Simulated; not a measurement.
# A computed series for ScCuO2: response to strain

Start from ScCuO2 (space group P6_3/mmc, No. 194; a = 3.2029 Å, c = 11.2843 Å). Axes: x lies along a and z along c of the hexagonal cell.

Strains are applied to the cell and any free atomic positions relax; under biaxial strain the out-of-plane vector relaxes too.

Computed with PBEsol, PAW, 420 eV (without spin-orbit coupling).

| change | volume per atom | band gap |
|---|---|---|
| base | 12.53 Å³ | 2.33 eV |
| biaxial strain +0.75 %, plane normal [001], relaxed out of plane | ? | 2.35 eV |
| biaxial strain +1.50 %, plane normal [001], relaxed out of plane | ? | 2.36 eV |
| biaxial strain +2.25 %, plane normal [001], relaxed out of plane | 12.94 Å³ | 2.36 eV |
| biaxial strain +3.00 %, plane normal [001], relaxed out of plane | 13.07 Å³ | 2.36 eV |

**Question.** Complete the table.

**Answer.** 
- biaxial strain +0.75 %, plane normal [001], relaxed out of plane, volume per atom: 12.67 Å³
- biaxial strain +1.50 %, plane normal [001], relaxed out of plane, volume per atom: 12.80 Å³

No phonon test of stability was made. No Hubbard U is applied. The final runs are not spin-polarised.
